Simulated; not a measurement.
Terminations of the (0001) surface of hcp Mg, measured from the surface 'a pseudomorphic layer of Cu in the host's stacking'. Atoms come from or go to: Cu: fcc Cu, Hf: hcp Hf, Ir: fcc Ir, Mg: hcp Mg, Mo: bcc Mo, Rh: fcc Rh, Ti: hcp Ti, V: bcc V, W: bcc W, Y: hcp Y, Zr: hcp Zr. ΔE is the energy of forming the row's surface from that one (negative: more stable at these reservoirs); the vacuum level's shift is aligned on the shared bottom. No zero-point or thermal terms. These are constructed structures in small cells; real faces may alloy, dewet or reconstruct in larger ones, and not all known structures of the face are among them. Slabs of about 15 Å with all that they carry, Fermi-Dirac smearing of 0.1 eV. Bottom of the slabs: a bare face, its two planes held. Relaxed from the named starts with such symmetry as they have, on meshes of like density; energies extrapolated to zero smearing; no spin-orbit coupling, no U. Spin-polarised runs, if any, are marked in brackets, and their order is one that fits the cell; the others ran without spin. A dash marks a value that is undefined for that row (no clear gap, or no work function of a gapped slab) or was not read reliably on its mesh.

Method: PBE (plane waves to 420 eV, PAW).

| surface | atoms added per 1x1 | ΔE per 1x1 (eV) | shift of the vacuum level (eV) | work function (eV) |
|---|---|---|---|---|
| a pseudomorphic layer of Hf in the host's stacking | -1 Cu, +1 Hf | ___ | -0.04 | 4.15 |
| a pseudomorphic layer of Mo in the host's stacking | -1 Cu, +1 Mo | 1.88 | 0.69 | 4.88 |
| a layer of Mo in place of the second plane | -1 Cu, -1 Mg, +1 Mo | 0.92 | -0.42 | 3.85 |
| a pseudomorphic layer of V in the host's stacking [spin, 3.2 μB a cell] | -1 Cu, +1 V | 1.21 | -0.19 | 4.00 |
| a pseudomorphic layer of Rh in the host's stacking | -1 Cu, +1 Rh | 0.04 | 0.61 | 4.79 |
| a layer of Hf in place of the second plane | -1 Cu, +1 Hf, -1 Mg | -0.25 | -0.44 | 3.82 |
| a pseudomorphic layer of W in the host's stacking | -1 Cu, +1 W | 2.30 | 1.02 | 5.22 |
| a layer of Y in place of the second plane | -1 Cu, -1 Mg, +1 Y | -0.39 | -0.41 | 3.84 |
| a layer of Ir in place of the second plane | -1 Cu, +1 Ir, -1 Mg | ___ | -0.60 | 3.63 |
| a pseudomorphic layer of Zr in the host's stacking | -1 Cu, +1 Zr | 0.04 | -0.02 | 4.16 |
| a layer of Ti in place of the second plane | -1 Cu, -1 Mg, +1 Ti | ___ | -0.70 | 3.55 |
| a pseudomorphic layer of Ir in the host's stacking | -1 Cu, +1 Ir | ___ | 1.08 | 5.27 |

**Question.** Some entries are withheld; supply them.

**Answer.** 
- a pseudomorphic layer of Hf in the host's stacking, ΔE per 1x1 (eV): 0.25
- a layer of Ir in place of the second plane, ΔE per 1x1 (eV): -0.72
- a layer of Ti in place of the second plane, ΔE per 1x1 (eV): -0.02
- a pseudomorphic layer of Ir in the host's stacking, ΔE per 1x1 (eV): 0.60
